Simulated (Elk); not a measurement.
Worked example: self-consistent single point of Pb (Fm-3m, 1 atom in the cell) in Elk.

Level of theory: PBE, all-electron FP-LAPW, Elk's shipped species files, default APW+lo basis run with Elk.

The change in words: lattice scaled by 0.98; ngridk: 8 8 8 → 16 16 16. Reference geometry:
```
CELL_PARAMETERS angstrom
      0.00000     2.46758     2.46758
      2.46758     0.00000     2.46758
      2.46758     2.46758     0.00000
ATOMIC_POSITIONS crystal
  Pb 0.00000 0.00000 0.00000
```

Reference input (self-consistent single point, DFT, PBE, all-electron FP-LAPW, Elk's shipped species files, default APW+lo basis): xctype = 20; swidth = 0.00367493 Ha; ngridk = 8 8 8; maxscl = 100. This run's input differs from it in these lines:

```diff
@@ -16,5 +16,5 @@
 avec
-    0.0000000000    2.4675750000    2.4675750000
-    2.4675750000    0.0000000000    2.4675750000
-    2.4675750000    2.4675750000    0.0000000000
+    0.0000000000    2.4182240000    2.4182240000
+    2.4182240000    0.0000000000    2.4182240000
+    2.4182240000    2.4182240000    0.0000000000
 
@@ -30,3 +30,3 @@
 ngridk
-  8 8 8
+  16 16 16
```

Output (repeated stretches shortened):

```
│ Self-consistent loop started │
│ Loop number : 1 │
 total energy                :     -20935.3321241
│ Loop number : 2 │
 total energy                :     -20935.3296008
RMS change in Kohn-Sham potential (target) :   0.1844649367     (  0.1000000000E-05)
Absolute change in total energy (target)   :   0.2523269468E-02 (  0.1000000000E-03)
│ Loop number : 3 │
 total energy                :     -20934.7189603
RMS change in Kohn-Sham potential (target) :   0.1657203971     (  0.1000000000E-05)
Absolute change in total energy (target)   :   0.6112713003     (  0.1000000000E-03)
│ Loop number : 4 │
   [... lines left out ...]
Absolute change in total energy (target)   :   0.1099378322E-02 (  0.1000000000E-03)
│ Loop number : 13 │
 total energy                :     -20928.7920925
RMS change in Kohn-Sham potential (target) :   0.1153976123E-06 (  0.1000000000E-05)
Absolute change in total energy (target)   :   0.2944463668E-03 (  0.1000000000E-03)
│ Loop number : 14 │
 total energy                :     -20928.7920906
RMS change in Kohn-Sham potential (target) :   0.3202554842E-07 (  0.1000000000E-05)
Absolute change in total energy (target)   :   0.7544464097E-04 (  0.1000000000E-03)
Convergence targets achieved

│ Loop number : 15 │

Energies :
 Fermi                       :     0.255844634059
 total energy                :     -20928.7920908

Density of states at Fermi energy :    11.78553713
 (states/Hartree/unit cell)

Estimated indirect band gap :   0.4085638928E-02
 from k-point    138 to k-point    127
Estimated direct band gap   :   0.3318928298E-01
 at k-point    144

Charges :
 core                        :    68.00000000
 valence                     :    14.00000000
 interstitial                :    1.623131497
 muffin-tins (core leakage)
  species :    1 (Pb)
   atom    1                 :    80.37686850     (  0.1200075036E-02)
 total in muffin-tins        :    80.37686850
 total calculated charge     :    81.99894583
 total charge                :    82.00000000
 error                       :   0.1054168544E-02

│ Self-consistent loop stopped │
```

The run converged in 15 iterations. The count includes the last loop, which Elk runs after its targets are met. Against the reference run the free energy goes up by 58.7 meV/atom.

The starting cell has typed, rounded lattice constants, without a prior relaxation at this level. Its lattice was rescaled by up to half a per cent. For this run, on top of that: lattice scaled by 0.98. Spin-orbit coupling is off. Values depend on the basis (sphere radii, cutoffs, local orbitals), which need not be converged. The log's line on a gap gives a spacing of levels on this mesh, which the program prints for metals too.
